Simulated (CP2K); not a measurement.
CP2K run on NiSi2 (I4mm, 3 atoms in the cell): self-consistent single point.

Method of the run: PBE, GPW, DZVP-MOLOPT-SR-GTH basis, GTH-PBE potentials (GTH_POTENTIALS) (CP2K).

```
NiSi2
1.0
    3.81397     0.00000     0.00000
    1.90699     3.30300     0.00000
    1.90699     1.10100     3.11409
Si Ni
2 1
Cartesian
  1.90699   1.10100   0.77852
  5.72096   3.30300   2.33557
  0.03536   0.02041  -0.02887
```

Reference input (self-consistent single point, DFT PBE, GPW, DZVP-MOLOPT-SR-GTH basis, GTH-PBE potentials (GTH_POTENTIALS)): CUTOFF = 600 Ry; REL_CUTOFF = 50 Ry; SMEAR/METHOD = FERMI_DIRAC; ELECTRONIC_TEMPERATURE = 1160.45 K; KPOINTS/SCHEME = MONKHORST-PACK 5 5 5; XC_FUNCTIONAL = PBE; Si/BASIS_SET = DZVP-MOLOPT-SR-GTH-q4; Si/POTENTIAL = GTH-PBE-q4; Ni/BASIS_SET = DZVP-MOLOPT-SR-GTH-q18; Ni/POTENTIAL = GTH-PBE-q18; METHOD = GPW; EPS_DEFAULT = 1e-10. This run's input differs from it in these lines:

```diff
@@ -35,3 +35,3 @@
         METHOD FERMI_DIRAC
-        ELECTRONIC_TEMPERATURE [K] 1160.45
+        ELECTRONIC_TEMPERATURE [K] 3481.36
       &END SMEAR
@@ -39,3 +39,4 @@
     &KPOINTS
-      SCHEME MONKHORST-PACK 5 5 5
+      SCHEME MONKHORST-PACK 12 12 12
+      GAMMA_CENTERED T
     &END KPOINTS
```

Output, abridged:

```
 SCF WAVEFUNCTION OPTIMIZATION

  Step     Update method      Time    Convergence         Total energy    Change
     1 NoMix/Diag. 0.20E+00      -     1.36498766      -177.9676449126 -1.78E+02
     2 Broy./Diag. 0.20E+00      -     0.19719180      -173.5013537516  4.47E+00
     3 Broy./Diag. 0.20E+00      -     0.05426453      -179.2601319622 -5.76E+00
     4 Broy./Diag. 0.20E+00      -     0.06606338      -177.2370660093  2.02E+00
     5 Broy./Diag. 0.20E+00      -     0.02590246      -177.9487455366 -7.12E-01
     6 Broy./Diag. 0.20E+00      -     0.00480075      -177.1855943407  7.63E-01
   [... 5 lines left out ...]
    12 Broy./Diag. 0.20E+00      -     0.00000259      -177.2197810676 -8.44E-05
    13 Broy./Diag. 0.20E+00      -     0.00000172      -177.2198635863 -8.25E-05
    14 Broy./Diag. 0.20E+00      -     0.00000019      -177.2198783584 -1.48E-05
    15 Broy./Diag. 0.20E+00      -     0.00000005      -177.2198839319 -5.57E-06
  *** SCF run converged in    15 steps ***

  Overlap energy of the core charge distribution:               0.00000000000071
  Self energy of the core charge distribution:               -281.65516352695784
  Core Hamiltonian energy:                                     77.41298991182114
  Hartree energy:                                              46.50138066816497
  Exchange-correlation energy:                                -19.46957031159273
  Electronic entropic energy:                                  -0.00952067312566
  Fermi energy:                                                 0.40002667646572

  Total energy:                                              -177.21988393187416
  Total energy (extrapolated to T->0):                       -177.21512359531133

   [... lines left out ...]

 STRESS| Analytical stress tensor [bar]
 STRESS|                        x                   y                   z
 STRESS|      x        5.33073662347E+04  -4.94543539350E+02   6.61769118942E+02
 STRESS|      y       -4.94543539350E+02   5.38780677128E+04   3.82121827252E+02
 STRESS|      z        6.61769118942E+02   3.82121827252E+02   5.36067068651E+04
 STRESS| 1/3 Trace                                             5.35973802709E+04
```

The run converged in 15 iterations. Against the reference run the free energy goes down by 51.2 meV/atom, the pressure goes from 5.22 to 5.36 GPa and the largest force goes from 0.539 to 0.518 eV/Å.

The starting cell has typed, rounded lattice constants, without a prior relaxation at this level. Its lattice was rescaled by up to half a per cent. One atom was moved a little off its site on purpose. Spin polarisation is off. Values carry the incompleteness of an atom-centred basis. With a pressure of about 5 GPa the cell is away from its equilibrium volume at this level.

Cost on one core of a shared machine: roughly 2 min.
